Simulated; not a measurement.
Band offset of AlAs/MgSe (110) on Ge by the potential line-up, from a (110) superlattice of 7 layers of AlAs and 7 of MgSe (both in the zinc blende type), in-plane lattice that of Ge; the cell holds Al7As7Mg7Se7 (MgSe held in this type, which need not be the stable form); the substrate's cell, relaxed on its own mesh, departs from cubic by 0.3 %. Offsets are the edge of MgSe less that of AlAs.

Levels used, each named beside its values: PBE (plane waves to 420 eV, PAW); HSE06 (plane waves to 420 eV, PAW). Geometries and values that name no level are of the first. Spin–orbit coupling is left out; PBE gaps are too small against experiment. Its k-point mesh 6×4×1, Fermi–Dirac width 0.01 eV. HSE06 ran on meshes of its own (5×4×5); its edges and gaps are taken over the mesh and over extra points off it, mostly where PBE has its edges.

| quantity (eV) | AlAs | MgSe |
|---|---|---|
| valence edge over the bulk's mean potential (HSE06) | 0.601 | 0.059 |
| conduction edge over the same (HSE06) | 2.706 | 3.464 |

In the superlattice the mean electrostatic potential energy in MgSe lies -0.840 eV against that in AlAs (PBE).

Work out the offsets and the type of alignment.

Valence: 0.059 − (0.601) + (-0.840) = -1.38 eV. Conduction: 3.464 − (2.706) + (-0.840) = -0.08 eV. By these numbers the junction is type II (staggered), but only narrowly: the conduction edges nearly coincide, and a small error in the line-up, taken from PBE and not HSE06, could turn it into type I. That the valence edge of MgSe lies well below that of AlAs is clear.
